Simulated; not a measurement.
# A computed series for KF: response to strain

Take KF in the rock salt structure (space group Fm-3m, No. 225) as the base.

```
CELL_PARAMETERS angstrom
      0.00000     2.71037     2.71037
      2.71037     0.00000     2.71037
      2.71037     2.71037     0.00000
ATOMIC_POSITIONS crystal
  K  0.00000 0.00000 0.00000
  F  0.50000 0.50000 0.50000
```

Cartesian axes are those of the cell as printed.

Strains are applied to the cell and any free atomic positions relax; under biaxial strain the out-of-plane vector relaxes too.

Calculations: PBE (PAW, without spin-orbit coupling).

Candidates:
(a) biaxial strain +3.00 %, plane normal [001], relaxed out of plane
(b) biaxial strain −2.00 %, plane normal [001], relaxed out of plane
(c) biaxial strain +1.50 %, plane normal [001], relaxed out of plane
(d) biaxial strain +0.50 %, plane normal [001], relaxed out of plane
(e) biaxial strain −0.50 %, plane normal [001], relaxed out of plane

Before the change:

The band gap is 5.96 eV.

Question: Order them by band gap, highest first.

Answer: (b) biaxial strain −2.00 %, plane normal [001], relaxed out of plane (6.10 eV), (e) biaxial strain −0.50 %, plane normal [001], relaxed out of plane (6.00 eV), (d) biaxial strain +0.50 %, plane normal [001], relaxed out of plane (5.92 eV), (c) biaxial strain +1.50 %, plane normal [001], relaxed out of plane (5.83 eV), (a) biaxial strain +3.00 %, plane normal [001], relaxed out of plane (5.70 eV)

Stability against distortions was not tested.
